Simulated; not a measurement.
Fluorite PtAl2: cohesive energy by level of theory

No measured value is used here.

```tsv
level (code)	value (eV/atom)	cell (Å³/atom)
LDA	5.95	16.71
PBE	5.02	17.52
r²SCAN	5.25	17.15
HSE06	4.91	17.15
Hartree–Fock	2.57	17.74
```

Free atoms are spin-polarised, in the lowest state found; at levels without +SOC their spin–orbit coupling is left out.  Density-functional levels without +SOC have no spin–orbit coupling, which shifts binding energies of heavy elements. PBE, HSE06, Hartree–Fock: the free atom's electronic state is in doubt. Each level is taken at its own relaxed cell. Cutoffs and k meshes differ between the levels. The program's density-functional and Hartree–Fock values are scalar-relativistic unless marked +SOC, with PAW data made under PBE.

The program is an electronic-structure code.
